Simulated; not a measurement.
## LiTaO3: uniaxial stress, 2 GPa tension along x

The parent structure is LiTaO₃ (space group P4/mbm, No. 127; a = 5.369 Å, c = 3.915 Å; a perovskite-type cell from a computed database, not the known trigonal R3c ferroelectric phase of LiTaO₃). Axes: x, y, z lie along a, b, c of the conventional cell.

Perturbation: uniaxial stress, 2 GPa tension along x, with the cell and atoms free to relax against it.

The values are results of PBEsol (PAW; 420 eV plane waves; spin-orbit coupling left out), not measurements. k-mesh 6×6×9 (Γ-centred); smearing 0.05 eV (Fermi–Dirac).

* **Space group**: Pbam (No. 55) (base P4/mbm (No. 127))
* **Shortest interatomic distance**: 1.956 Å (base 1.957 Å)
* **Energy relative to the base (free energy F)**: +0.7 meV/atom
* **Band gap**: 2.38 eV (base 2.41 eV)
* **Gap character**: indirect, Z → Γ
* **Smallest direct gap**: 2.67 eV (base 2.72 eV)
* **Valley order (the lowest conduction-band minima on the path, energy above the VBM, named in the base's zone)**: Γ 2.38 eV; M (1/2, 1/2, 0) 2.57 eV (base Γ 2.41 eV)
* **Strain response (xx, yy, zz)**: (+0.99, −0.42, −0.05) %
* **Secant Young's modulus along x**: 200 GPa
* **Mean lateral Poisson ratio**: 0.24

Cost of the whole job for the changed cell (relaxation, final SCF and bands): around 4 core-minutes (rough).

With Ta present, leaving out spin-orbit coupling can change the band edges. Stability under load was not tested beyond the relaxation. k-point labels follow each cell's own Brillouin zone.
